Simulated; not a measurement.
A structure of PtTe2 on PtTe2 (PtTe2 octahedral (1T); facing atoms over hollows or bridges) off equilibrium:

```xyz
6
Lattice="3.9735 0.0000 0.0000 -1.9867 3.4411 0.0000 0.0000 0.0000 26.8600" Properties=species:S:1:pos:R:3 pbc="T T T"
Te     1.9867     1.1470     9.0000
Pt     0.0000     0.0000    10.3900
Te     0.0000     2.2941    11.7800
Te     0.6623     2.2941    15.0800
Pt     0.6623     0.0000    16.4700
Te     2.6490     1.1470    17.8600
```

The numbers are results of PBE+D3(BJ) (plane waves to 420 eV, PAW), not measurements. No spin–orbit coupling. Its k-point mesh 12×12×1, Fermi–Dirac width 0.05 eV. A dipole correction is on.

What forces act on the atoms (eV/Å, in the order given)?


```json
[
 {"atom": "Te1", "Fx": "-0.055", "Fy": "0.013", "Fz": "-0.279"},
 {"atom": "Pt2", "Fx": "0.040", "Fy": "-0.006", "Fz": "0.152"},
 {"atom": "Te3", "Fx": "-0.174", "Fy": "-0.007", "Fz": "-0.016"},
 {"atom": "Te4", "Fx": "0.174", "Fy": "-0.007", "Fz": "0.016"},
 {"atom": "Pt5", "Fx": "-0.040", "Fy": "-0.006", "Fz": "-0.152"},
 {"atom": "Te6", "Fx": "0.055", "Fy": "0.013", "Fz": "0.279"}
]
```
